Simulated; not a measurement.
An input (PBEsol, no spin-orbit coupling, earlier PAW set):

Input:
```yaml
crystal:
  lattice:
    - [3.2112898764, 0, 0]
    - [0, 5.5730890981, 0]
    - [0, 0, 6.4819636381]
  atoms:
    - { symbol: Ge, position: [0.75, 0.1918984076, 0.4366096903] }
    - { symbol: Ge, position: [0.25, 0.8081015924, 0.5633903097] }
    - { symbol: Ge, position: [0.25, 0.3081015924, 0.9366096903] }
    - { symbol: Ge, position: [0.75, 0.6918984076, 0.0633903097] }
    - { symbol: Rh, position: [0.75, 0.0052604121, 0.7980081307] }
    - { symbol: Rh, position: [0.25, 0.9947395879, 0.2019918693] }
    - { symbol: Rh, position: [0.25, 0.4947395879, 0.2980081307] }
    - { symbol: Rh, position: [0.75, 0.5052604121, 0.7019918693] }
basis: { ecutwfc: 420, ecutrho_ratio: 4, xc_grid: 2, fft_grid_basis: typed }
kpoints: { mp_grid: { grid: [14, 8, 7] } }
hamiltonian:
  xc: pbesol
  dispersion: none
  pseudopotentials: { paw: { folder: ./paw }, kind: paw }
scf: { occupations: { method: fermi_dirac, width: 0.05 } }
relax: { f_tol: 0.005, max_steps: 50, cell: { stress_tol: 0.01, fix: [a, b, gamma] } }
output: { forces: true, stress: true }
checkpoint: { write: state.ck, write_every: 1000 }
```

Question: Which symmetry and how many k-points will the program report, and about how many plane waves at Γ?

Answer: Space group Pnma (ITA 62) with 8 operations, k-points 160 of 784, and 2261 plane waves at Γ.

Question: And the final pressure?

Answer: 2.39 GPa (compression positive).

The cells carry an imposed strain or load. Whether these cells are dynamically stable was not tested. All final runs are without spin polarisation. The cell was made from RhGe (space group Pnma, No. 62) by this change: biaxial strain −1.52 %, plane normal [001], relaxed out of plane.
